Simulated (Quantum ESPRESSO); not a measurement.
**Input and output of a self-consistent single point for Sc₂Te₃ (C2/c, 10 atoms in the cell) (Quantum ESPRESSO)**

Method of the run: PBEsol, PSlibrary PAW (PBE) pseudopotentials (plane waves; Quantum ESPRESSO).

Input as run:

```fortran
&CONTROL
   calculation = 'scf'
   prefix = 'pwscf'
   outdir = './out'
   pseudo_dir = './'
   tprnfor = .true.
   tstress = .true.
/
&SYSTEM
   ibrav = 0
   nat = 10
   ntyp = 2
   ecutwfc = 55
   ecutrho = 440
   occupations = 'smearing'
   smearing = 'marzari-vanderbilt'
   degauss = 0.0036749
   input_dft = 'pbesol'
/
&ELECTRONS
   conv_thr = 1e-10
/
ATOMIC_SPECIES
Sc    44.9559  Sc.pbe-spn-kjpaw_psl.1.0.0.UPF
Te   127.6000  Te.pbe-n-kjpaw_psl.1.0.0.UPF
ATOMIC_POSITIONS {crystal}
Sc    0.0869400000    0.9130600000    0.2500000000
Sc    0.9130600000    0.0869400000    0.7500000000
Sc    0.2507800000    0.7492200000    0.7500000000
Sc    0.7492200000    0.2507800000    0.2500000000
Te    0.3278600000    0.1580200000    0.0002000000
Te    0.6721400000    0.8419800000    0.9998000000
Te    0.8419800000    0.6721400000    0.4998000000
Te    0.1580200000    0.3278600000    0.5002000000
Te    0.0000000000    0.5000000000    0.0000000000
Te    0.5000000000    0.0000000000    0.5000000000
K_POINTS {automatic}
3 3 3  0 0 0
CELL_PARAMETERS {angstrom}
   3.6319550000    -6.2208300000     0.0000000000
   3.6319550000     6.2208300000     0.0000000000
  -2.3998140000     0.0000000000     6.7357770000
```

Log, with long lists cut:

```
     file Sc.pbe-spn-kjpaw_psl.1.0.0.UPF: wavefunction(s)  3S 3P 3D renormalized
     file Te.pbe-n-kjpaw_psl.1.0.0.UPF: wavefunction(s)  5S 5P renormalized

     Message from routine setup:
     using ibrav=0 with symmetry is DISCOURAGED, use correct ibrav instead
     G-vector sticks info
     --------------------
     sticks:   dense  smooth     PW     G-vecs:    dense   smooth      PW
     Sum        5651    2827    785               320133   113181   16591

     bravais-lattice index     =            0
     lattice parameter (alat)  =      13.6126  a.u.
     unit-cell volume          =    2054.0125 (a.u.)^3
     number of atoms/cell      =           10
     number of atomic types    =            2
     number of electrons       =        80.00
     number of Kohn-Sham states=           48
     kinetic-energy cutoff     =      55.0000  Ry
     charge density cutoff     =     440.0000  Ry
     scf convergence threshold =      1.0E-10
     mixing beta               =       0.7000
     number of iterations used =            8  plain     mixing
     Exchange-correlation= PBESOL
                           (   1   4  10   8   0   0   0)

     crystal axes: (cart. coord. in units of alat)
               a(1) = (   0.504196  -0.863589   0.000000 )
               a(2) = (   0.504196   0.863589   0.000000 )
               a(3) = (  -0.333147   0.000000   0.935075 )

     reciprocal axes: (cart. coord. in units 2 pi/alat)
               b(1) = (  0.991678 -0.578979  0.353314 )
               b(2) = (  0.991678  0.578979  0.353314 )
               b(3) = ( -0.000000  0.000000  1.069433 )

     ./Sc.pbe-spn-kjpaw_psl.1.0.0.UPF
     Pseudo is Projector augmented-wave + core cor, Zval = 11.0
     Shape of augmentation charge: PSQ
     Using radial grid of 1173 points,  6 beta functions with:
     Q(r) pseudized with 0 coefficients

     ./Te.pbe-n-kjpaw_psl.1.0.0.UPF
     Pseudo is Projector augmented-wave + core cor, Zval =  6.0
     Shape of augmentation charge: PSQ
     Using radial grid of 1245 points,  6 beta functions with:
     Q(r) pseudized with 0 coefficients

     atomic species   valence    mass     pseudopotential
     Sc               11.00    44.95590     Sc( 1.00)
     Te                6.00   127.60000     Te( 1.00)

      4 Sym. Ops., with inversion, found ( 2 have fractional translation)

   Cartesian axes

     site n.     atom                  positions (alat units)
         1        Sc     tau(   1) = (   0.4209091   0.7134284   0.2337688  )
         2        Sc     tau(   2) = (   0.2543354  -0.7134284   0.7013065  )
         3        Sc     tau(   3) = (   0.2543354   0.4304474   0.7013065  )
         4        Sc     tau(   4) = (   0.4209091  -0.4304474   0.2337688  )
         5        Te     tau(   5) = (   0.2449121  -0.1466720   0.0001870  )
         6        Te     tau(   6) = (   0.4303324   0.1466720   0.9348883  )
         7        Te     tau(   7) = (   0.5969061  -0.1466720   0.4673507  )
         8        Te     tau(   8) = (   0.0783384   0.1466720   0.4677247  )
         9        Te     tau(   9) = (   0.2520980   0.4317946   0.0000000  )
        10        Te     tau(  10) = (   0.0855243  -0.4317946   0.4675377  )

     number of k points=    10  Marzari-Vanderbilt smearing, width (Ry)=  0.0037
                       cart. coord. in units 2pi/alat
        k(    1) = (   0.0000000   0.0000000   0.0000000), wk =   0.0740741
        k(    2) = (   0.0000000   0.0000000   0.3564775), wk =   0.1481481
        k(    3) = (   0.3305593   0.1929930   0.1177712), wk =   0.2962963
        k(    4) = (   0.3305593   0.1929930   0.4742488), wk =   0.2962963
        k(    5) = (   0.3305593   0.1929930  -0.2387063), wk =   0.2962963
        k(    6) = (   0.6611186   0.0000000   0.2355425), wk =   0.1481481
        k(    7) = (   0.6611186   0.0000000   0.5920200), wk =   0.1481481
        k(    8) = (   0.6611186   0.0000000  -0.1209350), wk =   0.1481481
        k(    9) = (  -0.0000000  -0.3859860  -0.0000000), wk =   0.1481481
        k(   10) = (  -0.0000000  -0.3859860   0.3564775), wk =   0.2962963

     Dense  grid:   320133 G-vectors     FFT dimensions: (  96,  96,  96)

     Smooth grid:   113181 G-vectors     FFT dimensions: (  72,  72,  64)

     Initial potential from superposition of free atoms

     starting charge      79.9887, renormalised to      80.0000

     Self-consistent Calculation

     iteration #  1     ecut=    55.00 Ry     beta= 0.70
     Davidson diagonalization with overlap
     ethr =  1.00E-02,  avg # of iterations =  2.0

     Threshold (ethr) on eigenvalues was too large:
     Diagonalizing with lowered threshold

     Davidson diagonalization with overlap
     ethr =  3.86E-04,  avg # of iterations =  5.3

     total energy              =   -2762.59336930 Ry
     estimated scf accuracy    <       0.23126804 Ry

     iteration #  2     ecut=    55.00 Ry     beta= 0.70
     Davidson diagonalization with overlap
     ethr =  2.89E-04,  avg # of iterations = 10.5

     total energy              =   -2762.58560145 Ry
     estimated scf accuracy    <       0.38100169 Ry

     iteration #  3     ecut=    55.00 Ry     beta= 0.70
     Davidson diagonalization with overlap
     ethr =  2.89E-04,  avg # of iterations =  5.6

     WARNING: integrated charge=    80.00005148, expected=    80.00000000

     total energy              =   -2762.66804876 Ry
     estimated scf accuracy    <       0.00588199 Ry

   [... 19 blocks of this kind left out ...]

     iteration # 23     ecut=    55.00 Ry     beta= 0.70
     Davidson diagonalization with overlap
     ethr =  3.98E-12,  avg # of iterations =  2.2

     total energy              =   -2762.68993168 Ry
     estimated scf accuracy    <          1.2E-09 Ry

     iteration # 24     ecut=    55.00 Ry     beta= 0.70
     Davidson diagonalization with overlap
     ethr =  1.47E-12,  avg # of iterations =  8.4

     End of self-consistent calculation

          k = 0.0000 0.0000 0.0000 ( 14131 PWs)   bands (ev):

   -43.5520 -43.5510 -43.5451 -43.5446 -22.2771 -22.2720 -22.2704 -22.2703
   -22.2630 -22.2614 -22.2536 -22.2388 -22.2357 -22.2334 -22.2039 -22.1975
    -5.1551  -3.9876  -3.8958  -3.8941  -3.8903  -3.8751   1.8113   2.4468
     2.5051   3.1052   3.2169   3.3471   3.4488   3.6427   3.6463   4.0868
     4.1853   4.5316   4.6461   4.9443   5.7155   6.5018   6.5526   6.6260
     7.3773   7.4043   7.4093   7.8356   7.8812   7.9188   8.0376   8.1404

          k = 0.0000 0.0000 0.3565 ( 14116 PWs)   bands (ev):

   -43.5517 -43.5512 -43.5450 -43.5447 -22.2755 -22.2751 -22.2722 -22.2685
   -22.2611 -22.2588 -22.2502 -22.2392 -22.2382 -22.2365 -22.2024 -22.1993
    -4.9172  -4.3476  -3.9000  -3.8961  -3.8834  -3.8755   2.4002   2.5212
     2.6420   3.0904   3.1557   3.3495   3.3974   3.6565   3.9627   4.1456
     4.2976   4.3986   4.5899   4.8967   5.2563   5.4725   5.9581   6.0704
     7.5729   7.6653   7.7758   7.8685   7.8847   7.9973   8.0679   8.0810

   [... 8 blocks of this kind left out ...]

     the Fermi energy is     6.6698 ev

!    total energy              =   -2762.68993168 Ry
     estimated scf accuracy    <          8.7E-11 Ry
     smearing contrib. (-TS)   =       0.00002998 Ry
     internal energy E=F+TS    =   -2762.68996166 Ry

     The total energy is F=E-TS. E is the sum of the following terms:
     one-electron contribution =    -213.18171914 Ry
     hartree contribution      =     131.99087263 Ry
     xc contribution           =    -167.82238577 Ry
     ewald contribution        =    -304.10542906 Ry
     one-center paw contrib.   =   -2209.57130033 Ry

     convergence has been achieved in  24 iterations

     Forces acting on atoms (cartesian axes, Ry/au):

     atom    1 type  1   force =     0.00000000   -0.00019363    0.00000000
     atom    2 type  1   force =    -0.00000000    0.00019363   -0.00000000
     atom    3 type  1   force =     0.00000000    0.00015212    0.00000000
     atom    4 type  1   force =     0.00000000   -0.00015212    0.00000000
     atom    5 type  2   force =    -0.00231258   -0.00117475    0.00021551
     atom    6 type  2   force =     0.00231258    0.00117475   -0.00021551
     atom    7 type  2   force =     0.00231258   -0.00117475   -0.00021551
     atom    8 type  2   force =    -0.00231258    0.00117475    0.00021551
     atom    9 type  2   force =     0.00000000    0.00000000    0.00000000
     atom   10 type  2   force =     0.00000000    0.00000000    0.00000000

     Total force =     0.005217     Total SCF correction =     0.000008

          total   stress  (Ry/bohr**3)                   (kbar)     P=      -24.88
  -0.00016299   0.00000000   0.00000588          -23.98        0.00        0.87
   0.00000000  -0.00016633   0.00000000            0.00      -24.47        0.00
   0.00000588   0.00000000  -0.00017799            0.87        0.00      -26.18

   JOB DONE.
```

The run converged in 24 iterations. The off-diagonal stress (0.87 kbar) shouldn't be relied on, since shear stresses from such PAW runs have a known fault.

The starting cell comes from a database of computed structures (which also holds hypothetical and non-ambient phases and stackings), without a prior relaxation at this level.

Cost on one core of a shared machine: roughly 20 min.
